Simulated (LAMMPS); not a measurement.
Consider a melt made from C (diamond structure), 216 atoms, at 4400 K and 0 GPa, brought to that temperature within a few picoseconds in molecular dynamics.

All values are model results, not measurements: classical MD, pair style gw, file SiC.gw (LAMMPS).

| Item | Value |
|---|---|
| state found | liquid |
| density | 1.836 ± 0.003 g/cm³ |
| volume per atom | 10.88 ± 0.02 Å³ |
| enthalpy per atom | -3.937 ± 0.002 eV |
| first peak of g(r) | 1.75 Å, height 2.1 |
| coordination number | 4.12 (counted to 2.30 Å) |
| most common C-C-C angle | in the 3° bin centred on 109.5° (mean of all 105°) |
| self-diffusion coefficient of C (not corrected for cell size; error set to 5 % at least) | (3.2 ± 0.3) × 10^-4 cm²/s |
| shear viscosity (Green-Kubo) | 1.28 ± 0.03 mPa s |
| mean frequency of the velocity spectrum | 14.0 THz |
| cost | very roughly 14 core-minutes |

Potential: file SiC.gw of the LAMMPS distribution.

Caution: the potential SiC.gw is made for SiC, not for the elements. Caution: with SiC.gw the 0 K volume of this crystal is more than a quarter larger than the measured one. Caution: at ambient pressure real C sublimes or decomposes before or as it melts, so this liquid is the model's.

States go by the mean squared displacement: a species diffuses where it passes 1.5 Å², still rises and gives D over 1e-6 cm²/s; a crystal has left its structure where atoms lie 0.35 Å off their sites on average or a cubic box changes its shape by 3 %.

Uncertainties are statistical and leave out the potential's own error.

```tsv
t (ps)	Green-Kubo integral (mPa s)
0.001000	0.137
0.002000	0.221
0.003000	0.297
0.004000	0.366
0.006000	0.483
0.008000	0.575
0.01000	0.645
0.01400	0.735
0.01800	0.778
0.02300	0.802
0.03100	0.840
0.04000	0.916
0.05200	1.02
0.06800	1.09
0.08900	1.15
0.1160	1.21
0.1510	1.25
0.1970	1.28
0.2570	1.29
0.3350	1.28
0.4360	1.30
0.5690	1.33
0.7410	1.32
0.9650	1.31
1.257	1.32
1.638	1.38
2.133	1.40
2.779	1.39
3.620	1.33
4.715	1.32
6.142	1.48
8.000	1.57
10.42	1.55
13.57	1.49
17.68	1.56
23.03	1.44
30.00	1.14
```
